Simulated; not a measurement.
BaF2, carrier doping

The parent structure is BaF₂ (space group P6_3/mmc, No. 194; a cell from a computed database, not the fluorite phase that BaF₂ has at ambient conditions).

```yaml
crystal:
  lattice:
    - [4.35767, 0.00000, 0.00000]
    - [-2.17884, 3.77385, 0.00000]
    - [0.00000, 0.00000, 5.99599]
  atoms:
    - { symbol: Ba, position: [0.33333, 0.66667, 0.25000] }
    - { symbol: Ba, position: [0.66667, 0.33333, 0.75000] }
    - { symbol: F, position: [0.00000, 0.00000, 0.50000] }
    - { symbol: F, position: [0.00000, 0.00000, 0.00000] }
    - { symbol: F, position: [0.66667, 0.33333, 0.25000] }
    - { symbol: F, position: [0.33333, 0.66667, 0.75000] }
```

Carriers are added at fixed cell with a uniform background; the Fermi–Dirac width is that of 300 K.

Method: PBEsol (plane waves to 420 eV, PAW, spin-orbit coupling left out). All runs are without spin polarisation; holes in the flat F 2p bands may spin-polarise, which would change the hole-doped rows.

Notes on the quantities. Fermi level from band edge: Fermi level relative to the doped band's edge (positive inside the band; to 0.05 eV).

| change | Fermi level from band edge | gap between the host's bands |
|---|---|---|
| undoped | – | 5.98 eV |
| electrons 3.0×10^21 cm⁻³ | (withheld) | 6.02 eV |
| electrons 5.0×10^21 cm⁻³ | +0.80 eV | (withheld) |
| electrons 7.0×10^21 cm⁻³ | (withheld) | 6.08 eV |
| holes 3.0×10^21 cm⁻³ | +0.10 eV | 6.56 eV |
| holes 5.0×10^21 cm⁻³ | +0.10 eV | 6.80 eV |
| holes 7.0×10^21 cm⁻³ | +0.15 eV | 7.00 eV |

**Question.** Some entries are withheld; estimate them.

**Answer.** 
- electrons 3.0×10^21 cm⁻³, Fermi level from band edge: +0.60 eV
- electrons 5.0×10^21 cm⁻³, gap between the host's bands: 6.04 eV
- electrons 7.0×10^21 cm⁻³, Fermi level from band edge: +0.95 eV

Carriers are added with a uniform compensating background; total energy and stress of such cells depend on the potential's zero and are not compared; many-body gap narrowing is missing at this level. Stability against distortions was not tested.

The program is an electronic-structure code.
